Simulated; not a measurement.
Functionals compared on the (110) surface of C54 TiSi2 in its 1x1 cell (cut with top plane 2 Si, bottom plane 2 Si), outermost plane spacing 0.68 Å in the ideal cut, in the program (plane waves, PAW). The structure was relaxed with PBE; the other rows are single points on it, each with its references at the same level. Cutoff 420 eV (500 eV for r2SCAN).

Model: 36-atom slab, Si24Ti12, 11.7 Å thick at the start, 8x5x1 mesh, Fermi-Dirac 0.1 eV, dipole correction, all atoms relaxed; start symmetry kept, larger cells not searched; no spin, no spin-orbit, no U. These notes are the PBE run's.

```
functional  surface energy (J/m²)  work function of the top face (eV)         rough cost of the single point
----------  ---------------------  ----------------------------------  -------------------------------------
PBE                          2.19                                4.09                                      –
LDA                          2.53                                4.33            very roughly 6 core-minutes
PBEsol                       2.45                                4.15  about 7 core-minutes (a rough figure)
RPBE                         2.03                                3.97                 roughly 6 core-minutes
r2SCAN                       2.30                                4.10                roughly 10 core-minutes
```

The program is an electronic-structure code.
